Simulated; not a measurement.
An input (r2SCAN (PAW; 500 eV plane waves; no spin-orbit coupling), earlier PAW set):

Input:
```yaml
crystal:
  lattice:
    - [-1.5546363253, 1.5546363253, 6.5965129182]
    - [1.5546363253, -1.5546363253, 6.5965129182]
    - [1.5546363253, 1.5546363253, -6.5965129182]
  atoms:
    - { symbol: C, position: [0.6670403836, 0.6670403836, 0] }
    - { symbol: C, position: [0, 0, 0] }
    - { symbol: C, position: [0.3329596164, 0.3329596164, 0] }
    - { symbol: Ta, position: [0.5, 0.5, 0] }
    - { symbol: W, position: [0.8310937435, 0.8310937435, 0] }
    - { symbol: W, position: [0.1689062565, 0.1689062565, 0] }
basis: { ecutwfc: 500, ecutrho_ratio: 4, xc_grid: 4, fft_grid_basis: typed }
kpoints: { mp_grid: { grid: [20, 20, 20] } }
hamiltonian:
  xc: r2scan
  dispersion: none
  pseudopotentials: { paw: { folder: ./paw }, kind: paw }
scf: { occupations: { method: fermi_dirac, width: 0.05 }, convergence: { dr2_threshold: 0.0000000006 } }
output: { forces: true, stress: true }
checkpoint: { write: state.ck, write_every: 1000 }
```

Task: Which symmetry and how many k-points will the program report, and about how many plane waves at Γ?

Result: Space group I4/mmm (ITA 139) with 16 operations, k-points 641 of 8000, and 1617 plane waves at Γ.

Each cell is one ordered arrangement of few atoms, which overstates ordering effects compared with a random alloy. Whether these cells are dynamically stable was not tested. All final runs are without spin polarisation. An odd electron count without spin: TaW2C3. The cell was made from TaC by this change: x(W) = 0.667, 6 atoms, I4/mmm.
